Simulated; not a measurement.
**(BeTe)4/(ZnSe)5 zinc blende (111) superlattice on GaAs**

A (111) superlattice of 4 double layers of BeTe and 5 of ZnSe (both in the zinc blende type), in-plane lattice that of GaAs; the cell holds Be4Te4Zn5Se5. Offsets are the edge of ZnSe less that of BeTe. The two interfaces differ (Te–Zn bonds at one, Se–Be bonds at the other) and the stacking is polar, so fields can arise in the layers; the one offset given stands for the cell as a whole, not for either interface alone.

Values marked by level come from PBE (plane waves to 420 eV, PAW); r2SCAN (plane waves to 500 eV, PAW); HSE06 (plane waves to 420 eV, PAW). Geometries and values that name no level are of the first. Spin–orbit coupling is left out; with elements this heavy it can move edges by tenths of an eV. Its k-point mesh 9×9×1, Fermi–Dirac width 0.01 eV. HSE06 ran on meshes of its own (6×6×2); its edges and gaps are taken over the mesh and over extra points off it, mostly where PBE has its edges.

- period = 29.59 Å
- in-plane lattice vector = 4.063 Å
- strain of bulk BeTe held on this lattice, in plane and along the normal = +1.45 %, then -0.57 %
- PBE gap of the superlattice over the mesh and listed points off it = 0.77 eV
- r2SCAN gap of the superlattice over the mesh and listed points off it = 1.22 eV
- valence offset, ZnSe less BeTe (PBE) = -0.52 eV
- valence offset, ZnSe less BeTe (HSE06 edges on the PBE line-up) = -0.70 eV

```
CELL_PARAMETERS angstrom
      4.06308     0.00000     0.00000
     -2.03154     3.51873     0.00000
      0.00000     0.00000    29.59185
ATOMIC_POSITIONS crystal
  Be 0.00000 0.00000 0.99543
  Te 0.00000 0.00000 0.07833
  Be 0.33333 0.66667 0.10526
  Te 0.33333 0.66667 0.18813
  Be 0.66667 0.33333 0.21513
  Te 0.66667 0.33333 0.29803
  Be 0.00000 0.00000 0.32490
  Te 0.00000 0.00000 0.40743
  Zn 0.33333 0.66667 0.44390
  Se 0.33333 0.66667 0.52711
  Zn 0.66667 0.33333 0.55504
  Se 0.66667 0.33333 0.63882
  Zn 0.00000 0.00000 0.66676
  Se 0.00000 0.00000 0.75052
  Zn 0.33333 0.66667 0.77842
  Se 0.33333 0.66667 0.86222
  Zn 0.66667 0.33333 0.89023
  Se 0.66667 0.33333 0.97439
```
